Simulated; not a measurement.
A free zigzag chain of Cu atoms, off equilibrium:

```yaml
crystal:
  lattice:
    - [12.50000, 0.00000, 0.00000]
    - [0.00000, 11.00000, 0.00000]
    - [0.00000, 0.00000, 3.91000]
  atoms:
    - { symbol: Cu, position: [0.44940, 0.50000, 0.00000] }
    - { symbol: Cu, position: [0.55060, 0.50000, 0.50000] }
```

Computed with PBE (plane waves to 420 eV, PAW). Mesh 1×1×78. No spin polarisation, so a magnetic state wasn't tested. It repeats along c; a and b span vacuum. A hypothetical model. Fermi–Dirac width 0.02 eV.

Q: What forces act on the atoms (eV/Å, in the order given)?

A: 
| atom | Fx | Fy | Fz |
|---|---|---|---|
| Cu1 | 0.383 | 0.000 | 0.000 |
| Cu2 | -0.383 | 0.000 | 0.000 |
